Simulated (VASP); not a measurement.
# InP: transverse stress against strain

InP (zinc blende, F-43m, 25.712 Å³/atom and stress up to 0.05 GPa in the relaxed cell, cube axes along x, y and z) under a strain ε along a cube axis (axis z), the other axes held. r2SCAN in VASP (plane waves, PAW), 480 eV, 10×10×10 Γ-centred mesh, Gaussian smearing 0.05 eV; ions are relaxed, or left where forces stay under 0.02 eV/Å, within the symmetry of each cell. Stress is positive for a compressed cell.

Here s stands for strain and y for stress xx.

```
strain (%)  stress xx (GPa)
----------  ---------------
-3.00                     ?
-1.50                  0.91
-1.00                  0.60
-0.50                  0.32
0.00                   0.05
0.50                  -0.21
1.00                  -0.46
1.50                  -0.69
```

Fit y of the 7 rows that show it with a straight line. Means: s 0, y 0.074. About the means, the sum of products is -3.7250 and the sum of squares of s is 7.0000; the slope is their ratio. Least squares gives y = 0.074 - 0.5321·s. Residuals (row less fit): 0.038, -0.006, -0.020, -0.024, -0.018, -0.002, 0.034; standard error 0.028 (degrees of freedom: 5). The slope gives the elastic constant C12 = 53 ± 1 GPa (± standard error of the fit, which holds the terms cut off).

Predict the withheld y at s = -3.00 from the fit, and compare with the calculation.

y = 0.074 - 0.5321 × (-3.0) = 1.670 GPa. The calculation gives 1.84 GPa, 0.170 GPa above the prediction (6.7 % of the range of y in the table). The row lies outside the fitted rows, so this is an extrapolation. From the scatter of the fitted rows alone, a prediction at this place has a standard error of 0.044 GPa, so the miss is 3.9 times that.

A polynomial of degree 2 through the 12 other runs of the series gives 1.82 there, so most of the miss is curvature that the fit leaves out. Rows are the converged runs of the series near zero and its far end, less any whose ions stayed unrelaxed beside relaxed ones; series whose fitted rows scatter by over a few per cent of the range, as at a crossing or softening among them, aren't shown in this form. Most that stay on the fit to the last digits aren't either.
